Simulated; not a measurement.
Response to strain in Cs2AgBiBr6

The reference is Cs$_{2}$AgBiBr$_{6}$ (space group Fm-3m, No. 225; a = 11.1874 Å). Axes: x, y, z lie along the cube axes.

Strains are applied to the cell and any free atomic positions relax; under biaxial strain the out-of-plane vector relaxes too.

Computed with PBEsol (PAW, without spin-orbit coupling).

Notes on the quantities. energy relative to the base: free energy F.

```json
[
 {"biaxial strain, plane normal [001], relaxed out of plane (%)": "0", "energy relative to the base (meV/atom)": "0.0"},
 {"biaxial strain, plane normal [001], relaxed out of plane (%)": "0.75", "energy relative to the base (meV/atom)": "0.6"},
 {"biaxial strain, plane normal [001], relaxed out of plane (%)": "1.5", "energy relative to the base (meV/atom)": "?"},
 {"biaxial strain, plane normal [001], relaxed out of plane (%)": "2.25", "energy relative to the base (meV/atom)": "4.8"},
 {"biaxial strain, plane normal [001], relaxed out of plane (%)": "3", "energy relative to the base (meV/atom)": "8.2"}
]
```

Task: Fit ΔE = Aε² + Bε³ (ε in %) to the rows shown and predict the withheld row.

Result: Least squares on the printed values gives A = 1.07 and B = -0.052 meV/atom (largest residual 0.0 meV/atom); this predicts 2.2 meV/atom, and the run gives 2.2 meV/atom, in agreement.

Whether these cells are dynamically stable was not tested.
